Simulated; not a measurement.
Habitual settings against a tight run: CrMoO4 (Cmmm, 6 atoms in the cell)

Self-consistent single point.

```yaml
crystal:
  lattice:
    - [3.23240, -3.34245, 0.00000]
    - [3.23240, 3.34245, 0.00000]
    - [0.00000, 0.00000, 2.92119]
  atoms:
    - { symbol: Cr, position: [0.00000, 0.00000, 0.00000], spin: 3.0 }
    - { symbol: Mo, position: [0.50000, 0.50000, 0.50000], spin: 2.0 }
    - { symbol: O, position: [0.20415, 0.20415, 0.50000] }
    - { symbol: O, position: [0.79585, 0.79585, 0.50000] }
    - { symbol: O, position: [0.29479, 0.70521, 0.00000] }
    - { symbol: O, position: [0.70521, 0.29479, 0.00000] }
```
(The spins are starting values, not results.)

Level of theory: LDA (PW92), default PAW files made with PBE (plane waves).

Base settings: basis.ecutwfc = 30.9 Ry; kpoints.mp_grid.grid = 6 6 9; hamiltonian.xc = lda; hamiltonian.pseudopotentials = {kind: paw} (the program's default PAW files); magnetization.spin_polarized = true; scf.occupations.method = cold; scf.occupations.width = 0.0073 Ry.

Tight run (finer mesh or higher cutoff; not a proven limit): basis.ecutwfc: 30.9 Ry → 43.4 Ry; kpoints.mp_grid.grid: 6 6 9 → 9 9 13; scf.convergence.dr2_threshold: default (1e-07 eV) → 1e-09 eV. It gave Fermi level (on the code's own zero) 11.61 eV; pressure -12.35 GPa; largest force (vector length) 0.605 eV/Å; size of the cell's spin moment 3.16 μB.

Quick runs, as changes from the base:
- A: the base itself
- B: basis.ecutwfc: 30.9 Ry → 24.6 Ry; kpoints.mp_grid.grid: 6 6 9 → 2 2 2; hamiltonian.xc: lda → pbesol; scf.occupations.method: cold → methfessel_paxton; scf.occupations.width: 0.0073 Ry → 0.01 Ry; scf.convergence.dr2_threshold: default (1e-07 eV) → 0.001 eV [PBEsol]

† marks runs with another functional, U, potentials or spin treatment: their distance from the tight run is not a convergence error alone.

The count of work is k-points × plane waves × bands × iterations; it is no time. 

Pressures in the table are the program's without its Pulay estimate, at a fixed set of plane waves; the tight run's value above holds the estimate.

The starting cell comes from a database of computed structures (which also holds hypothetical and non-ambient phases and stackings), without a prior relaxation at this level. Its lattice was rescaled by a random factor within 2.5 % of one. The Cr and Mo moments were started parallel; an antiparallel start is possible in this cell but is not shown here. With one Cr atom in the cell, antiparallel order among Cr atoms can't be described. In the base run, with a pressure of about -12 GPa the cell is away from its equilibrium volume at this level.

```
run  pressure less tight (GPa)  largest miss in a force vector (eV/Å)  count of work / tight
---  -------------------------  -------------------------------------  ---------------------
A                        -1.12                                  0.022                   0.20
B†                       -8.46                                  0.795                 0.0085
```

Left out of this page: 4 runs of the series outside the window shown, repeating another row's setting, or not comparable.

Keys are those of the program.
